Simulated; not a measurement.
**SiH3 on the 1x1 (0001) surface of hcp Co, ferromagnetic, one in a 2x2 cell, started at the site 'hollow Co-Co-Co over Co at depth 2.0 Å'**

Calculation: PBE (plane waves to 420 eV, PAW).

Slab: 20 atoms, 6.0 Å thick at the start under the adsorbate (thin: gaps and levels are the slab's own); k 7x7x1, smearing 0.1 eV, dipole-corrected; 8 atoms held, the rest relaxed; symmetry of the start imposed; spin-polarised, no spin-orbit, no U, no dispersion correction. At the end it is bonded to 3 Co. In PBE it is, or lies within 0.03 eV of, the lowest of the starts that converged.

```
Property                                                                                                                  Result
--------------------------------------------------------------------------------------  ----------------------------------------
adsorption energy against SiH4(g) − ½ H2(g)                                                                             -0.79 eV
work function of the top face                                                                                            4.69 eV
change of the work function                                                                                             -0.28 eV
change of the step from the bottom to the top vacuum level, against the clean slab                                      -0.27 eV
energy released by relaxation                                                                                            0.32 eV
height of the binding atom over the mean of the host atoms within 0.3 Å of the top one                                   1.969 Å
magnetic moment of the cell                                                                                             26.39 μB
nearest host atoms of the binding atom                                                  Co at 2.44 Å, Co at 2.44 Å, Co at 2.44 Å
largest move of a host atom                                                                                               0.03 Å
cost                                                                                              around 20 core-minutes (rough)
```

A negative adsorption energy means that the adsorbate is more stable on the surface than in its reference.
